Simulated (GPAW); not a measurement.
**GPAW run on PdIn (Pm-3m, 2 atoms in the cell): self-consistent single point**

Level of theory: PBE, GPAW PAW datasets PBE (gpaw-data 1.0.1) (plane waves; GPAW).

This input was run:

```python
from ase import Atoms
from ase.units import GPa
from gpaw import GPAW, PW, FermiDirac

atoms = Atoms(['In', 'Pd'],
              cell=[[3.281525, 0.000000, 0.000000],
                    [0.000000, 3.281525, 0.000000],
                    [0.000000, 0.000000, 3.281525]],
              positions=[[1.640762, 1.640762, 1.640762],
                         [0.000000, 0.000000, 0.000000]],
              pbc=True)

calc = GPAW(mode=PW(550),
            xc='PBE',
            kpts=(13, 13, 13),
            occupations=FermiDirac(0.136),
            nbands=-6,
            convergence={'density': 1e-05},
            symmetry={'symmorphic': False, 'tolerance': 0.0005},
            maxiter=150,
            txt='-')

atoms.calc = calc

energy = atoms.get_potential_energy()
print('Energy (eV):', round(energy, 6))
forces = atoms.get_forces()
print('Forces (eV/Ang):')
print(forces.round(5))
stress = atoms.get_stress()
print('Stress (GPa, Voigt):', (stress / GPa).round(4))
```

Log, with long lists cut:

```
Input parameters:
  convergence: {density: 1e-05}
  kpts: [13 13 13]
  maxiter: 150
  mode: {ecut: 550.0,
         name: pw}
  nbands: -6
  occupations: {fixmagmom: False,
                name: fermi-dirac,
                width: 0.136}
  symmetry: {symmorphic: False,
             tolerance: 0.0005}
  xc: PBE

species:
  In:
    name: Indium
    Z: 49.0
    valence: 13
    core: 36
    charge: 0.0
    file: In.PBE.gz

    # Using partial waves for In as LCAO basis

  Pd:
    name: Palladium
    Z: 46.0
    valence: 16
    core: 30
    charge: 0.0
    file: Pd.PBE.gz

    # Using partial waves for Pd as LCAO basis

Reference energy: -297202.910378  # eV

Spin-paired calculation

Convergence criteria:
 Maximum [total energy] change in last 3 cyles: 0.0005 eV / valence electron
 Maximum integral of absolute [dens]ity change: 1e-05 electrons / valence electron
 Maximum integral of absolute [eigenst]ate change: 4e-08 eV^2 / valence electron
 Maximum number of scf [iter]ations: 150

Symmetries present (total): 48
Symmetries with fractional translations: 0
2197 k-points: 13 x 13 x 13 Monkhorst-Pack grid
84 k-points in the irreducible part of the Brillouin zone
       k-points in crystal coordinates                weights
   0:     0.00000000    0.00000000    0.00000000          1/2197
   1:     0.07692308    0.00000000    0.00000000          6/2197
   2:     0.07692308    0.07692308    0.00000000         12/2197
   [... 7 lines left out ...]
          ...
  83:     0.46153846    0.46153846    0.46153846          8/2197

Wave functions: Plane wave expansion
  Cutoff energy: 550.000 eV
  Number of coefficients (min, max): 1021, 1052
  Pulay-stress correction: 0.000000 eV/Ang^3 (de/decut=0.000000)

Occupation numbers: Fermi-Dirac:
  width: 0.1360  # eV

Eigensolver

Densities:
  Coarse grid: 18*18*18 grid
  Fine grid: 36*36*36 grid
  Total Charge: 0.000000

Density mixing:
  Method: separate
  Backend: pulay
  Linear mixing parameter: 0.05
  old densities: 5
  Damping of long wavelength oscillations: 50

Hamiltonian:
  XC and Coulomb potentials evaluated on a 36*36*36 grid
  External potential:
    NoExternalPotential

XC parameters: PBE with 2 nearest neighbor stencil

Number of atoms: 2
Number of atomic orbitals: 21
Number of bands in calculation: 20
Number of valence electrons: 29
Bands to converge: occupied

Density initialized from atomic densities
  20 bands from LCAO basis set

Atomic positions and initial magnetic moments

Positions:
   0 In     1.640762    1.640762    1.640762    ( 0.0000,  0.0000,  0.0000)
   1 Pd     0.000000    0.000000    0.000000    ( 0.0000,  0.0000,  0.0000)

Unit cell:
           periodic     x           y           z      points  spacing
  1. axis:    yes    3.281525    0.000000    0.000000    18     0.1823
  2. axis:    yes    0.000000    3.281525    0.000000    18     0.1823
  3. axis:    yes    0.000000    0.000000    3.281525    18     0.1823

  Lengths:   3.281525   3.281525   3.281525
  Angles:   90.000000  90.000000  90.000000

Effective grid spacing dv^(1/3) = 0.1823

     iter     time        total  log10-change:
                         energy   eigst   dens
iter:   1 --:--:--    -9.203262
iter:   2 --:--:--    -8.671294   -1.58  -1.26
iter:   3 --:--:--    -7.763875   -0.69  -1.31
iter:   4 --:--:--    -7.684508   -2.46  -1.72
iter:   5 --:--:--    -7.748675   -1.72  -1.70
iter:   6 --:--:--    -7.663169   -1.88  -2.22
iter:   7 --:--:--    -7.649825   -3.15  -2.28
iter:   8 --:--:--    -7.639554   -3.25  -2.52
iter:   9 --:--:--    -7.639304c  -3.98  -2.96
iter:  10 --:--:--    -7.638910c  -4.86  -3.43
iter:  11 --:--:--    -7.639167c  -4.03  -3.28
iter:  12 --:--:--    -7.638742c  -4.61  -3.13
iter:  13 --:--:--    -7.638735c  -6.07  -3.84
iter:  14 --:--:--    -7.638723c  -6.17  -3.84
iter:  15 --:--:--    -7.638723c  -7.76c -3.85
iter:  16 --:--:--    -7.638749c  -5.87  -3.86
iter:  17 --:--:--    -7.638722c  -6.12  -3.87
iter:  18 --:--:--    -7.638717c  -6.12  -3.98
iter:  19 --:--:--    -7.638721c  -5.98  -4.00
iter:  20 --:--:--    -7.638725c  -6.69  -4.02
iter:  21 --:--:--    -7.638725c  -7.45c -4.08
iter:  22 --:--:--    -7.638726c  -8.36c -4.11
iter:  23 --:--:--    -7.638739c  -6.44  -4.13
iter:  24 --:--:--    -7.638738c  -8.31c -4.64
iter:  25 --:--:--    -7.638726c  -6.87  -4.70
iter:  26 --:--:--    -7.638731c  -7.35  -5.01c
iter:  27 --:--:--    -7.638728c  -8.06c -5.10c

Converged after 27 iterations.

Dipole moment: (-0.000003, -0.000003, -0.000003) |e|*Ang

Energy contributions relative to reference atoms: (reference = -297202.910378)

Kinetic:        +13.025029
Potential:      -14.999013
External:        +0.000000
XC:              -5.609976
Entropy (-ST):   -0.044280
Local:           -0.032628
SIC:             +0.000000
--------------------------
Free energy:     -7.660867
Extrapolated:    -7.638728

Showing only first 2 kpts
 Kpt  Band  Eigenvalues  Occupancy
  0    12      7.57104    2.00000
  0    13      7.57104    2.00000
  0    14     14.00779    0.00000
  0    15     14.00779    0.00000

  1    12      7.50054    2.00000
  1    13      7.56685    2.00000
  1    14     13.33779    0.00000
  1    15     14.19574    0.00000

Fermi level: 9.86566

No gap
No difference between direct/indirect transitions
Energy (eV): -7.638728

Forces in eV/Ang:
  0 In   -0.00000   -0.00000    0.00000
  1 Pd    0.00000    0.00000    0.00000

Stress tensor:
    -0.013880    -0.000000     0.000000
    -0.000000    -0.013880     0.000000
     0.000000     0.000000    -0.013880
Stress (GPa, Voigt): [-2.2238 -2.2238 -2.2238  0.      0.     -0.    ]
```

The run converged in 27 iterations. GPAW prints stress with tension positive.

The starting cell has typed, rounded lattice constants, without a prior relaxation at this level. Its lattice was rescaled by a random factor within 2.5 % of one. Spin polarisation is off.

Cost on one core of a shared machine: roughly 40 s.
